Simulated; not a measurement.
Data:

Host crystal: rock-salt TiN, a metal or without a clear band gap (PBE).

End structure of Zr on the 1x1 (111) surface of rock-salt TiN (cut with top plane Ti), one in a 2x1 cell, started at the site 'over N at depth 1.1 Å':

```
CELL_PARAMETERS angstrom
      6.00603     0.00000     0.00000
     -1.50151     2.60069     0.00000
      0.00000     0.00000    26.50000
ATOMIC_POSITIONS crystal
  Ti 0.16667 0.66667 0.36455
  Ti 0.66667 0.66667 0.36455
  N  0.00000 0.00000 0.40645
  N  0.50000 0.00000 0.40645
  Ti 0.33333 0.33333 0.45252
  Ti 0.83333 0.33333 0.45252
  N  0.16640 0.66640 0.49994
  N  0.66691 0.66691 0.50021
  Ti 0.99901 0.99901 0.54756
  Ti 0.50080 0.00080 0.54732
  N  0.33790 0.33790 0.59172
  N  0.82841 0.32841 0.59403
  Ti 0.16563 0.66563 0.63468
  Ti 0.66648 0.66648 0.63864
  Zr 0.13623 0.13623 0.72209
```

Set-up: 15 atoms, 7.2 Å thick at the start under the adsorbate (thin: gaps and levels are the slab's own); mesh 5x10x1; 0.1 eV smearing; dipole correction on; 6 atoms held, the rest relaxed; start symmetry kept, larger cells not searched; spin-polarised, no spin-orbit, no U, no dispersion correction. At the end Zr sits near a bridge site, bonded to 2 Ti at 2.76 Å, with the next Ti at 3.30 Å; the held bottom Ti layer carries about 0.22 μB an atom, the top face almost none. In PBE it is, or lies within 0.03 eV of, the lowest of the starts that converged.

A negative adsorption energy means that the adsorbate is more stable on the surface than in its reference.

### Question
Predict the change of the step from the bottom to the top vacuum level, against the clean slab from PBE.

### Answer
-1.42 eV

### Question
Give the adsorption energy against an atom of hcp Zr at the level PBE.

### Answer
0.35 eV

### Question
Give the change of the work function at the level PBE.

### Answer
-1.51 eV

### Question
Predict the work function of the top face from PBE.

### Answer
3.13 eV
